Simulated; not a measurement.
Symmetric slabs, relaxed from ideal cuts in 1x1 cells, of silicides: surface energy (J/m²) by functional, in the program (plane waves, PAW). All structures are PBE's; the other columns are single points with references at the same level. No spin-orbit coupling, Hubbard U or dispersion. The rows are a random draw from the class, without slabs that broke up, higher cuts of a face and adsorbates that left their site.

```csv
system,PBE (J/m²),r2SCAN (J/m²)
"tetragonal WSi2 (101) (cut with Si on top), ideal cut with outer spacing 1.00 Å",2.11,2.28
"C54 TiSi2 (001) (cut with 2 Si + Ti on top), ideal cut with outer spacing 2.14 Å",1.90,2.03
"C54 TiSi2 (111) (cut with Ti on top), ideal cut with outer spacing 0.33 Å",2.15,?
"MnP-type NiSi (001) (cut with Si on top), ideal cut with outer spacing 0.59 Å",1.86,2.03
"tetragonal MoSi2 (110) (cut with Mo + 2 Si on top), ideal cut with outer spacing 2.27 Å",2.16,2.29
"MnP-type NiSi (011) (cut with 2 Si on top), ideal cut with outer spacing 0.78 Å",1.56,1.69
"MnP-type NiSi (010) (cut with 2 Ni + 2 Si on top), ideal cut with outer spacing 1.68 Å",1.83,1.99
"C54 TiSi2 (011) (cut with 2 Si on top), ideal cut with outer spacing 0.97 Å",1.92,2.01
```

Problem. Fit a straight line y = a·x + b by least squares to the 7 complete rows (x: PBE (J/m²); y: r2SCAN (J/m²)).

Solution. the means are x̄ = 1.9057 and ȳ = 2.0457; Σ(x − x̄)² = 0.23397 and Σ(x − x̄)(y − ȳ) = 0.23747, so a = 1.015 and b = ȳ − a·x̄ = 0.111. The largest residual is 0.050.

Problem. What does the line predict for the withheld row, C54 TiSi2 (111) (cut with Ti on top), ideal cut with outer spacing 0.33 Å, and what did the calculation give?

Solution. the line gives 2.29; the calculation gave 2.26, a miss of -0.03, of the size of the fitted rows' scatter and rounding.

The program is a code for electronic structure.
